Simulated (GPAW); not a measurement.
**A self-consistent single point of In3Ge (P6_3/mmc, 8 atoms in the cell) with GPAW**

Level of theory: PBEsol, GPAW PAW datasets PBEsol (made by gpaw-setup) (plane waves; GPAW).

This input was run:

```python
from ase import Atoms
from ase.units import GPa
from gpaw import GPAW

atoms = Atoms(['In', 'In', 'In', 'In', 'In', 'In', 'Ge', 'Ge'],
              cell=[[6.565416, 0.000000, 0.000000],
                    [-3.282708, 5.685818, 0.000000],
                    [0.000000, 0.000000, 5.215784]],
              positions=[[1.687673, 0.974379, 3.911838],
                         [1.595035, 4.711439, 1.303946],
                         [0.000000, 1.948757, 1.303946],
                         [3.282708, 3.737061, 3.911838],
                         [4.877743, 0.974379, 3.911838],
                         [-1.595035, 4.711439, 1.303946],
                         [3.282711, 1.895271, 1.303946],
                         [-0.000003, 3.790547, 3.911838]],
              pbc=True)

calc = GPAW(mode={'name': 'pw', 'ecut': 550},
            xc='PBEsol',
            kpts={'size': (3, 3, 4), 'gamma': True},
            occupations={'name': 'methfessel-paxton', 'width': 0.2, 'order': 0},
            nbands=-12,
            convergence={'density': 1e-05, 'energy': 1e-05},
            symmetry={'symmorphic': False, 'tolerance': 0.0005},
            maxiter=150)

atoms.calc = calc

energy = atoms.get_potential_energy()
print('Energy (eV):', round(energy, 6))
forces = atoms.get_forces()
print('Forces (eV/Ang):')
print(forces.round(5))
stress = atoms.get_stress()
print('Stress (GPa, Voigt):', (stress / GPa).round(4))
```

Log, with long lists cut:

```
Input parameters:
  convergence: {density: 1e-05,
                energy: 1e-05}
  kpts: {gamma: True,
         size: (3, 3, 4)}
  maxiter: 150
  mode: {ecut: 550,
         name: pw}
  nbands: -12
  occupations: {name: methfessel-paxton,
                order: 0,
                width: 0.2}
  symmetry: {symmorphic: False,
             tolerance: 0.0005}
  xc: PBEsol

species:
  In:
    name: Indium
    Z: 49.0
    valence: 13
    core: 36
    charge: 0.0
    file: In.PBEsol.gz

    # Using partial waves for In as LCAO basis

  Ge:
    name: Germanium
    Z: 32.0
    valence: 4
    core: 28
    charge: 0.0
    file: Ge.PBEsol.gz

    # Using partial waves for Ge as LCAO basis

Reference energy: -1073527.175213  # eV

Spin-paired calculation

Convergence criteria:
 Maximum [total energy] change in last 3 cyles: 1e-05 eV / valence electron
 Maximum integral of absolute [dens]ity change: 1e-05 electrons / valence electron
 Maximum integral of absolute [eigenst]ate change: 4e-08 eV^2 / valence electron
 Maximum number of scf [iter]ations: 150

Symmetries present (total): 24
Symmetries with fractional translations: 12
36 k-points: 3 x 3 x 4 Monkhorst-Pack grid + [0.000000,0.000000,1/8]
9 k-points in the irreducible part of the Brillouin zone
       k-points in crystal coordinates                weights
   0:     0.00000000    0.00000000    0.00000000          1/36
   1:     0.00000000    0.00000000    0.25000000          2/36
   2:     0.00000000    0.00000000    0.50000000          1/36
   3:     0.33333333    0.00000000    0.00000000          6/36
   4:     0.33333333    0.00000000    0.25000000         12/36
   5:     0.33333333    0.00000000    0.50000000          6/36
   6:     0.33333333    0.33333333    0.00000000          2/36
   7:     0.33333333    0.33333333    0.25000000          4/36
   8:     0.33333333    0.33333333    0.50000000          2/36

Wave functions: Plane wave expansion
  Cutoff energy: 550.000 eV
  Number of coefficients (min, max): 5670, 5756
  Pulay-stress correction: 0.000000 eV/Ang^3 (de/decut=0.000000)

Occupation numbers: Methfessel-Paxton:
  width: 0.2000  # eV
  order: 0

Eigensolver

Densities:
  Coarse grid: 36*36*30 grid
  Fine grid: 72*72*60 grid
  Total Charge: 0.000000

Density mixing:
  Method: separate
  Backend: pulay
  Linear mixing parameter: 0.05
  old densities: 5
  Damping of long wavelength oscillations: 50

Hamiltonian:
  XC and Coulomb potentials evaluated on a 72*72*60 grid
  External potential:
    NoExternalPotential

XC parameters: PBEsol with 2 nearest neighbor stencil

Number of atoms: 8
Number of atomic orbitals: 62
Number of bands in calculation: 55
Number of valence electrons: 86
Bands to converge: occupied

Density initialized from atomic densities
  55 bands from LCAO basis set

Atomic positions and initial magnetic moments

Positions:
   0 In     1.687673    0.974379    3.911838    ( 0.0000,  0.0000,  0.0000)
   1 In     1.595035    4.711439    1.303946    ( 0.0000,  0.0000,  0.0000)
   2 In     0.000000    1.948757    1.303946    ( 0.0000,  0.0000,  0.0000)
   3 In     3.282708    3.737061    3.911838    ( 0.0000,  0.0000,  0.0000)
   4 In     4.877743    0.974379    3.911838    ( 0.0000,  0.0000,  0.0000)
   5 In    -1.595035    4.711439    1.303946    ( 0.0000,  0.0000,  0.0000)
   6 Ge     3.282711    1.895271    1.303946    ( 0.0000,  0.0000,  0.0000)
   7 Ge    -0.000003    3.790547    3.911838    ( 0.0000,  0.0000,  0.0000)

Unit cell:
           periodic     x           y           z      points  spacing
  1. axis:    yes    6.565416    0.000000    0.000000    36     0.1579
  2. axis:    yes   -3.282708    5.685818    0.000000    36     0.1579
  3. axis:    yes    0.000000    0.000000    5.215784    30     0.1739

  Lengths:   6.565416   6.565417   5.215784
  Angles:   90.000000  90.000000 119.999996

Effective grid spacing dv^(1/3) = 0.1711

     iter     time        total  log10-change:
                         energy   eigst   dens
iter:   1 --:--:--   -28.311037
iter:   2 --:--:--   -28.274184   -1.85  -1.52
iter:   3 --:--:--   -28.057948   -2.11  -1.54
iter:   4 --:--:--   -28.085588   -2.68  -1.82
iter:   5 --:--:--   -28.021840   -3.03  -2.05
iter:   6 --:--:--   -28.008117   -4.08  -2.60
iter:   7 --:--:--   -28.000407   -3.92  -2.80
iter:   8 --:--:--   -28.000631   -5.38  -3.15
iter:   9 --:--:--   -28.000533c  -5.70  -3.21
iter:  10 --:--:--   -28.000302c  -5.18  -3.39
iter:  11 --:--:--   -28.000350c  -6.30  -3.62
iter:  12 --:--:--   -28.000364c  -7.27  -3.68
iter:  13 --:--:--   -28.000377c  -7.17  -3.72
iter:  14 --:--:--   -28.000400c  -6.79  -3.76
iter:  15 --:--:--   -28.000380c  -7.20  -3.92
iter:  16 --:--:--   -28.000348c  -6.49  -4.03
iter:  17 --:--:--   -28.000352c  -7.58c -4.19
iter:  18 --:--:--   -28.000348c  -7.83c -4.36
iter:  19 --:--:--   -28.000345c  -7.92c -4.46
iter:  20 --:--:--   -28.000343c  -8.11c -4.58
iter:  21 --:--:--   -28.000352c  -7.89c -4.73
iter:  22 --:--:--   -28.000352c  -9.36c -5.20c

Converged after 22 iterations.

Dipole moment: (-0.000000, -0.000000, 0.000000) |e|*Ang

Energy contributions relative to reference atoms: (reference = -1073527.175213)

Kinetic:        +74.415128
Potential:      -68.021111
External:        +0.000000
XC:             -35.269964
Entropy (-ST):   -0.146380
Local:           +0.948785
SIC:             +0.000000
--------------------------
Free energy:    -28.073541
Extrapolated:   -28.000352

Showing only first 2 kpts
 Kpt  Band  Eigenvalues  Occupancy
  0    41      6.92597    1.72600
  0    42      6.92600    1.72592
  0    43      7.31509    0.09740
  0    44      7.49962    0.00305

  1    41      5.52096    2.00000
  1    42      5.52098    2.00000
  1    43      5.58940    2.00000
  1    44      6.14217    2.00000

Fermi level: 7.08067

No gap
No difference between direct/indirect transitions
Energy (eV): -28.000352

Forces in eV/Ang:
  0 In    0.01867    0.01078    0.00000
  1 In   -0.01867   -0.01078    0.00000
  2 In    0.00000    0.02155    0.00000
  3 In    0.00000   -0.02155    0.00000
  4 In   -0.01867    0.01078    0.00000
  5 In    0.01867   -0.01078   -0.00000
  6 Ge   -0.00000    0.00000   -0.00000
  7 Ge    0.00000    0.00000    0.00000

Stress tensor:
     0.027474    -0.000000     0.000000
    -0.000000     0.027474    -0.000000
     0.000000    -0.000000    -0.026628
Stress (GPa, Voigt): [ 4.4018  4.4018 -4.2663 -0.      0.     -0.    ]
```

The run converged in 22 iterations. GPAW prints stress with tension positive. The 3 x 3 x 4 k-mesh is coarse for a metal, so the stress, above all its opposite signs in the plane and along c, shouldn't be taken as converged.

The starting cell comes from a database of computed structures (which also holds hypothetical and non-ambient phases and stackings), without a prior relaxation at this level. Its lattice was rescaled by a random factor within 2.5 % of one.

Cost on one core of a shared machine: roughly 60 s.
